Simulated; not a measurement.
# Polytypes of AlAs

Each stacking of close-packed layers was relaxed in full (another structure type may lie lower); h and c name layers with hexagonal and cubic neighbours, and n counts the layers along c. The k-point meshes leave errors of the order of half a meV per atom in these differences.

Methods: PBE (plane waves to 420 eV, PAW); HSE06 (plane waves to 420 eV, PAW). Geometries and values that name no level are of the first. No spin–orbit coupling; PBE gaps are too small against experiment. HSE06 ran on meshes of its own (6×6×1, 6×6×2); its edges and gaps are taken over the mesh and over extra points off it, mostly where PBE has its edges.

| polytype (h, c layers) | hexagonality (%) | space group | a (Å) | c/(n a) | E − E(3C), PBE (meV/atom) | PBE gap (eV) | HSE06 gap (eV) |
|---|---|---|---|---|---|---|---|
| 10H (hccccccchc) | 20 | P3m1 | 4.049 | 0.8175 | +0.9 | – | – |
| 6H (hcchcc) | 33 | P6_3mc | 4.048 | 0.8181 | +1.5 | – | 2.33 |
| 15R (hcchc) | 40 | R3m | 4.047 | 0.8185 | +1.9 | – | – |
| 4H (hchc) | 50 | P6_3mc | 4.046 | 0.8190 | +2.4 | – | 2.31 |
| 6H (hchhhc) | 67 | P3m1 | 4.045 | 0.8199 | +3.5 | 1.65 | 2.33 |
| 9R (hch) | 67 | R3m | 4.045 | 0.8200 | +3.5 | 1.64 | – |
| 10H (hchhhhhchh) | 80 | P3m1 | 4.043 | 0.8207 | +4.4 | – | – |
